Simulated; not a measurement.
Take Mg3Sb2 (space group P-3m1, No. 164; a = 4.5669 Å, c = 7.2470 Å) as the base.

Level of theory: r2SCAN, PAW, cutoff 500 eV, no SOC.

One change was made to it. Results:

```csv
quantity,base,after
volume per atom,26.18 Å³,18.90 Å³
band gap,0.61 eV,zero
c/a ratio,1.587,1.237
```

### Question
Name the change that was made.
A) Mg → Ta
B) Mg → Be
C) Sb → Fe

### Answer
C, Sb → Fe. For comparison, the volume per atom in the other runs: Mg → Ta gives 22.26 Å³; Mg → Be gives 17.21 Å³.

The magnetic state is the one reached from the starting moments; the real material's order can differ, and small cells can't hold many antiferromagnetic ones. With Sb present, leaving out spin-orbit coupling can change the band edges. No phonon test of stability was made. As relaxed here, Mg3Fe2, Ta3Sb2 and Be3Sb2 are hypothetical phases, not in the database extracts checked. Spin-polarised in the final run: Mg3Fe2; the other runs are not. An odd electron count without spin: Ta3Sb2. Mg3Fe2 changed shape or symmetry markedly on relaxing and may have left the parent's structure type.
